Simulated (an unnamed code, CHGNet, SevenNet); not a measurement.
# BaCd2P2 (P-3m1, No. 164; start mp-8279): properties by level of theory

```json
[
 {"level (code)": "CHGNet 0.3.0 (CHGNet)", "equilibrium lattice constant a (Å)": "4.470", "c axis length (Å)": "7.623"},
 {"level (code)": "SevenNet-0 (SevenNet)", "equilibrium lattice constant a (Å)": "4.473", "c axis length (Å)": "7.586"},
 {"level (code)": "SevenNet-l3i5 (SevenNet)", "equilibrium lattice constant a (Å)": "4.468", "c axis length (Å)": "7.601"},
 {"level (code)": "PBEsol (unnamed code)", "equilibrium lattice constant a (Å)": "4.368", "c axis length (Å)": "?"}
]
```

Problem. What belongs in the gaps?

Solution. 
- PBEsol (unnamed code), c axis length (Å): 7.468

Caveats: the relaxation could not lower the start's symmetry, so the cell can be a saddle point above a distorted one (CHGNet 0.3.0, SevenNet-0, SevenNet-l3i5, PBEsol). The unnamed code's density-functional and Hartree–Fock values are scalar-relativistic unless marked +SOC, with PAW data made under PBE.

The computed numbers hold no vibrational or temperature effects.

A start named mp-… is a Materials Project structure, which can be a computed phase never made.
